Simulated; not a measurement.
# Pressure series in BAs

The reference is BAs in the wurtzite structure (space group P6_3mc, No. 186; a = 3.3544 Å, c = 5.5538 Å; a cell from a computed database, its experimental status unchecked).

Cell and atoms are relaxed at each pressure.

Levels (PAW): PBEsol (420 eV, scalar-relativistic without spin-orbit coupling); HSE06 (420 eV, no spin-orbit coupling).

Band gaps by level, all at the geometries relaxed with PBEsol:

| case | PBEsol | HSE06 |
|---|---|---|
| base | 1.02 eV | 1.76 eV |
| pressure −1 GPa | 1.03 eV | [?] |
| pressure 0.3 GPa | 1.02 eV | 1.76 eV |
| pressure 0.7 GPa | 1.01 eV | 1.76 eV |
| pressure 3 GPa | 1.00 eV | 1.74 eV |
| pressure 5 GPa | 0.98 eV | [?] |
| pressure 7.5 GPa | 0.96 eV | 1.70 eV |
| pressure 10 GPa | 0.92 eV | 1.64 eV |

Problem. Some entries are withheld; estimate them.

Solution. 
- pressure −1 GPa, HSE06: 1.77 eV
- pressure 5 GPa, HSE06: 1.72 eV

Single points use the geometry relaxed with PBEsol. HSE06 was sampled on its mesh, a few special points and the semilocal edge points, so its gap is an upper bound. Load acts through the strain it causes; cell and atoms are relaxed under it. Stability against distortions was not tested. No other phases were tried under pressure. This is not the structure that BAs has at room temperature and ambient pressure.
